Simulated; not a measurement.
Step 2 of the relaxation of Ru on the Si site in silicon, charge 0: positions (Å) and forces (eV/Å). All values below come from PBE, PAW (plane waves to 420 eV). 2×2×2 shifted k-points, no spin polarisation. The relaxation began from host sites, with small random moves.

```
64
Lattice="10.9400 0.0000 0.0000 0.0000 10.9400 0.0000 0.0000 0.0000 10.9400" Properties=species:S:1:pos:R:3:forces:R:3 pbc="T T T"
Ru    -0.0125    -0.0047     0.0054   -0.0037   -0.0222    0.1258
Si    -0.0003     2.7354     2.7318   -0.0365   -0.0869   -0.0993
Si     1.3437     1.3399     1.3339   -0.0642    0.0161    0.0475
Si     1.3684     4.0942     4.0985    0.0835    0.0858    0.0591
Si     2.7303    -0.0011     2.7265   -0.0276   -0.0988    0.0012
Si     2.7384     2.7271     0.0005   -0.1003    0.0219   -0.1394
Si     4.1011     1.3683     4.0930    0.0367    0.0279    0.0500
Si     4.1023     4.0943     1.3640    0.0366    0.0687    0.1083
Si    -0.0011     0.0014     5.4770    0.0135   -0.0035   -0.0139
Si     0.0214     2.7312     8.2179   -0.0847   -0.0346   -0.1425
Si     1.3764     1.3686     6.8347    0.0200   -0.0349    0.0743
Si     1.3681     4.1033     9.5683    0.1259    0.0409    0.1493
Si     2.7403     0.0080     8.2241   -0.1177    0.0259   -0.0960
Si     2.7409     2.7336     5.4671   -0.0016    0.0117   -0.0034
Si     4.1069     1.3655     9.5772    0.1023    0.0577    0.0130
Si     4.1051     4.1056     6.8386    0.0139   -0.0190    0.0010
Si     0.0071     5.4738     0.0038   -0.0480   -0.0272   -0.0544
Si     0.0122     8.1992     2.7396    0.0027    0.1326   -0.0656
Si     1.3692     6.8405     1.3670    0.0184   -0.0624    0.0642
Si     1.3653     9.5751     4.1108    0.0530    0.0189   -0.0585
Si     2.7348     5.4679     2.7309    0.0082   -0.0142    0.0067
Si     2.7253     8.2164     0.0195    0.0862   -0.0314   -0.1571
Si     4.1045     6.8392     4.0990    0.0152    0.0221   -0.0029
Si     4.1090     9.5740     1.3648   -0.0127    0.0328    0.0630
Si     0.0036     5.4661     5.4718    0.0076    0.0210   -0.0251
Si     0.0014     8.2178     8.2072   -0.0146   -0.0544    0.1379
Si     1.3689     6.8448     6.8370    0.0304   -0.0417    0.0028
Si     1.3398     9.6119     9.6109    0.0267   -0.1008   -0.0634
Si     2.7342     5.4741     8.2046    0.0011    0.0044   -0.0067
Si     2.7363     8.2095     5.4718    0.0291    0.0013    0.0009
Si     4.1038     6.8383     9.5723   -0.0617    0.0718    0.0332
Si     4.1012     9.5746     6.8486    0.0259   -0.0503   -0.0472
Si     5.4796    -0.0048    -0.0017   -0.0168    0.0391    0.0008
Si     5.4766     2.7362     2.7353   -0.0328    0.0060    0.0044
Si     6.8366     1.3662     1.3728    0.0956   -0.0412   -0.0142
Si     6.8459     4.1019     4.1053   -0.0053   -0.0149    0.0343
Si     8.2193     0.0013     2.7364   -0.1299    0.0791   -0.0423
Si     8.2265     2.7210     0.0131   -0.0886    0.0278   -0.0412
Si     9.5808     1.3630     4.0958    0.0160    0.0542    0.0947
Si     9.5754     4.1077     1.3689    0.0390   -0.0129    0.0103
Si     5.4675     0.0001     5.4693   -0.0029    0.0067    0.0081
Si     5.4771     2.7357     8.2085   -0.0466   -0.0190   -0.0071
Si     6.8398     1.3681     6.8371    0.0081   -0.0110    0.0245
Si     6.8463     4.0967     9.5753    0.0347   -0.0155    0.0310
Si     8.2098    -0.0104     8.2114    0.0973    0.0880   -0.0853
Si     8.2169     2.7260     5.4744   -0.0195    0.0450   -0.0499
Si     9.6106     1.3395     9.5933   -0.0882    0.0079   -0.0092
Si     9.5768     4.1018     6.8432    0.0058   -0.0571    0.0339
Si     5.4691     5.4658    -0.0007    0.0234    0.0002   -0.0155
Si     5.4783     8.2121     2.7309   -0.0377   -0.0273    0.0405
Si     6.8363     6.8397     1.3646    0.0531    0.0053   -0.0099
Si     6.8447     9.5746     4.1047   -0.0059   -0.0665    0.0360
Si     8.2060     5.4711     2.7311    0.0018    0.0260    0.0035
Si     8.2175     8.2083    -0.0152   -0.1223    0.0185    0.0983
Si     9.5787     6.8359     4.0964   -0.0842   -0.0607    0.0828
Si     9.5833     9.5838     1.3575    0.1736    0.0011   -0.0700
Si     5.4721     5.4719     5.4687    0.0211   -0.0047    0.0015
Si     5.4765     8.2057     8.2064   -0.0050    0.0092    0.0158
Si     6.8446     6.8360     6.8384   -0.0521   -0.0215   -0.0011
Si     6.8497     9.5771     9.5670   -0.1044   -0.0926    0.0646
Si     8.2084     5.4689     8.2089    0.0297    0.0092    0.0325
Si     8.2112     8.1989     5.4712    0.0213    0.0508   -0.0416
Si     9.5743     6.8419     9.5791    0.1161   -0.0696   -0.1429
Si     9.5765     9.5662     6.8410   -0.0579    0.0609   -0.0499
```

The cell's energy here lies 0.020 eV above the relaxed end, reached after 4 steps.
